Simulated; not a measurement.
**TiCl4 on Si(111):H with two OH**

Model: Si(111) 1x1 surface, 6 top atoms, 3 bilayers, bottom bilayer H-capped and fixed, every top atom capped by H; cell 11.5 x 6.6 Å; two neighbouring H replaced by OH; about 9 Å thick over its heavy atoms, 18 atoms held. Level of theory: PBE-D3(BJ) (plane waves to 420 eV, PAW). Sampling: 1x2x1 k points. The slab states were run without spin polarisation. No Hubbard U. Slab thickness, cell and mesh are as stated and are not converged limits. Each barrier is the saddle point's height over the relaxed start (climbing-image NEB, finished by a saddle search where needed); no vibrational corrections are included. A partial Hessian shows a single imaginary mode at each top, within the atoms moved. The relaxed ends are local minima reached from one prepared geometry each.

```tsv
step	adsorption (eV)	barrier (eV)	reaction energy (eV)	product desorption (eV)	outcome
the surface fragment of TiCl4 exchanges a second ligand with a neighbouring O-H group, starting from the surface left by an earlier step (TiCl4 exchanges a ligand with a surface O-H group and HCl forms), after HCl has left	-	0.76	0.37	0.26	single barrier
H2O attacks the fragment of TiCl4 (once exchanged) and HCl forms, starting from the surface left by an earlier step (TiCl4 exchanges a ligand with a surface O-H group and HCl forms), after HCl has left	-0.45	-	0.46	-	the path holds the step and a further gradual relaxation: its top lies 0.80 eV over the relaxed start, the energy is near +0.14 eV before the rise and +0.51 eV after the fall, and the fully relaxed end lies at +0.46 eV (the top comes from a saddle search, the energies along the path from an unfinished band)
H2O attacks the fragment of TiCl4 (twice exchanged) and HCl forms, starting from the surface left by an earlier step (the surface fragment of TiCl4 exchanges a second ligand with a neighbouring O-H group), after HCl has left	-0.42	0.61	0.29	0.29	single barrier…
```

Sign convention: final minus initial. Adsorption energies are against the free molecule and the surface state that the step starts from.
